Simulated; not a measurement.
BeS, element substitutions

Consider BeS in the zinc blende structure (space group F-43m, No. 216).

```
BeS
1.0
    0.00000     2.43784     2.43784
    2.43784     0.00000     2.43784
    2.43784     2.43784     0.00000
S Be
1 1
Cartesian
  3.65677   3.65677   3.65677
  0.00000   0.00000   0.00000
```

Each row replaces one element on all its sites; cell and atoms are relaxed.

Calculations: plane-wave PAW DFT at the PBE level (unnamed code 420 eV), no spin-orbit coupling, earlier PAW set.

Candidates:
(a) S → Se
(b) Be → Ba
(c) S → C

For the base:

The band gap is 3.15 eV.

Task: Order them by band gap, highest first.

Result: (b) Be → Ba (2.75 eV), (a) S → Se (2.67 eV), (c) S → C (zero)

No phonon test of stability was made. As relaxed here, BaS and BeC are hypothetical phases, not in the database extracts checked. All final runs are without spin polarisation.
